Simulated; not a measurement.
**AlAs (F-43m): band-edge transport data**

Consider the following.

```
CELL_PARAMETERS angstrom
      0.00000     2.83730     2.83730
      2.83730     0.00000     2.83730
      2.83730     2.83730     0.00000
ATOMIC_POSITIONS crystal
  Al 0.00000 0.00000 0.00000
  As 0.25000 0.25000 0.25000
```

All values below come from r2SCAN with spin-orbit coupling, rigid bands (plane waves, PAW). How the cell was made: cell and atoms relaxed with PBEsol.

- band gap: 1.72 eV
- electron conductivity mass (300 K, dilute): 0.33 mₑ
- hole conductivity mass (300 K, dilute): 0.59 mₑ
- effective density of states N_c (300 K): 1.8e19 cm⁻³
- effective density of states N_v (300 K): 2.5e19 cm⁻³
- density-of-states mass, electrons: 0.79 mₑ
- density-of-states mass, holes: 1.00 mₑ
- Seebeck coefficient, n-type 1e19 cm⁻³, 300 K: -264 μV/K
- best n-type power factor at 300 K for τ = 10 fs (best axis; densities from 1e16 to 1e21 cm⁻³ tried, whether or not they can be reached): 8.0 μW/(cm·K²) at 1e20 cm⁻³
- Seebeck coefficient, p-type 1e19 cm⁻³, 300 K: 304 μV/K

Rigid bands; masses and Seebeck coefficients take one relaxation time τ for all states and one kind of carrier; polarons and phonon drag are left out. Geometry: cell and atoms relaxed with PBEsol.
